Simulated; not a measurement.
Start of a relaxation of (Cu,Ag)GaSe2 alloy cell AgCu3Ga4Se8 (chalcopyrite start), prepared with a machine-learned potential:

```xyz
16
Lattice="5.7665 0.0000 0.0000 0.0000 5.7665 0.0000 0.0000 0.0000 11.2617" Properties=species:S:1:pos:R:3 pbc="T T T"
Cu     0.0000     0.0000     0.0000
Ag     2.8832     2.8832     5.6308
Cu     0.0000     2.8832     2.7628
Cu     2.8832     0.0000     8.4989
Ga     0.0000     0.0000     5.6308
Ga     2.8832     2.8832     0.0000
Ga     2.8832     0.0000     2.7529
Ga     0.0000     2.8832     8.5088
Se     1.3924     1.3483     7.1525
Se     4.3684     4.3255     1.3825
Se     4.3255     1.3981     9.8792
Se     1.3483     4.3741     4.1091
Se     1.3981     1.4410     1.3825
Se     4.3741     4.4181     7.1525
Se     4.4181     1.3924     4.1091
Se     1.4410     4.3684     9.8792
```

Computed with PBE (plane waves to 420 eV, PAW). No spin–orbit coupling. Its k-point mesh 4×4×2, Fermi–Dirac width 0.01 eV.

Held fixed: nothing of the cell; free forces relaxed under 0.03 eV/Å.

Q: What does it relax into, and how much energy is released?

A: The energy falls by 0.021 eV, and the end has space group P-4, which the start had and the run cannot lower.

```xyz
16
Lattice="5.7499 0.0000 0.0000 0.0000 5.7499 0.0000 0.0000 0.0000 11.3250" Properties=species:S:1:pos:R:3 pbc="T T T"
Cu     0.0000     0.0000     0.0000
Ag     2.8749     2.8749     5.6625
Cu     0.0000     2.8749     2.7550
Cu     2.8749     0.0000     8.5700
Ga     0.0000     0.0000     5.6625
Ga     2.8749     2.8749     0.0000
Ga     2.8749     0.0000     2.7852
Ga     0.0000     2.8749     8.5398
Se     1.3948     1.3544     7.1830
Se     4.3297     4.3099     1.3854
Se     4.3099     1.4202     9.9397
Se     1.3544     4.3550     4.1420
Se     1.4202     1.4400     1.3854
Se     4.3550     4.3955     7.1830
Se     4.3955     1.3948     4.1420
Se     1.4400     4.3297     9.9397
```
